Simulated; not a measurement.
PBE against r2SCAN: ZnO, O → C

The parent structure is ZnO in the wurtzite structure (space group P6_3mc, No. 186; a = 3.280 Å, c = 5.293 Å).

(Cell as relaxed with PBE.)

Levels (PAW): PBE (420 eV, no SOC); r2SCAN (500 eV, no spin-orbit coupling).

Each level relaxes its own structure.

| base | PBE | r2SCAN |
|---|---|---|
| volume per atom | 12.33 Å³ | 11.81 Å³ |
| lattice parameter a | 3.280 Å | 3.235 Å |
| band gap | 0.74 eV | 1.24 eV |

One thing is altered: full substitution O → C; the structure is relaxed again.

```json
[
 {"quantity": "shortest interatomic distance", "PBE": "2.081 Å", "r2SCAN": "2.062 Å"},
 {"quantity": "band gap", "PBE": "zero", "r2SCAN": "zero"},
 {"quantity": "space group", "PBE": "P6_3/mmc (No. 194)", "r2SCAN": "P6_3/mmc (No. 194)"}
]
```

PBE's shortest interatomic distance lies 0.019 Å above r2SCAN's (0.9 %); the two agree on the band gap and space group. Neither level is exact; r2SCAN is the comparison here, not a measurement.

No phonon test of stability was made. As relaxed here, ZnC is a hypothetical phase, not in the database extracts checked. All final runs are without spin polarisation.
